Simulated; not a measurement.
**2 layers of In2O3-ML, started at antiparallel, shifted by (1/3,2/3), upper layer flipped (facing atoms over hollows or bridges; In2O3-ML a predicted or substrate-bound sheet, here free)**

Methods: PBE+D3(BJ) (plane waves to 420 eV, PAW); PBE+D3(BJ) with spin-orbit coupling (plane waves to 420 eV, PAW). Geometries and values that name no level are of the first. Values not marked SOC have no spin–orbit coupling; PBE gaps are too small against experiment. Its k-point mesh 9×9×1, Fermi–Dirac width 0.01 eV. A dipole correction is on.

- gap between facing atomic planes: 1.95 Å
- step of the vacuum level across the stack (top less bottom): 0.00 eV
- interaction energy of the frozen layers: -48.1 meV/Å²
- bonding between the layers: chemical, by the spacing and the binding; the sheets are no longer the free ones
- interaction energy without the D3 term at this geometry: -14.3 meV/Å²
- PBE gap over the mesh and listed points off it: closed
- PBE+SOC gap at the same geometry: closed or nearly so

```yaml
crystal:
  lattice:
    - [3.40482, 0.00000, 0.00000]
    - [-1.70241, 2.94866, 0.00000]
    - [0.00000, 0.00000, 31.64800]
  atoms:
    - { symbol: O, position: [0.33333, 0.66667, 0.31643] }
    - { symbol: In, position: [0.66667, 0.33333, 0.34016] }
    - { symbol: O, position: [0.66667, 0.33333, 0.40385] }
    - { symbol: In, position: [0.00000, 0.00000, 0.44608] }
    - { symbol: O, position: [0.33333, 0.66667, 0.46917] }
    - { symbol: O, position: [0.00000, 0.00000, 0.68357] }
    - { symbol: In, position: [0.66667, 0.33333, 0.65984] }
    - { symbol: O, position: [0.66667, 0.33333, 0.59615] }
    - { symbol: In, position: [0.33333, 0.66667, 0.55392] }
    - { symbol: O, position: [0.00000, 0.00000, 0.53083] }
```
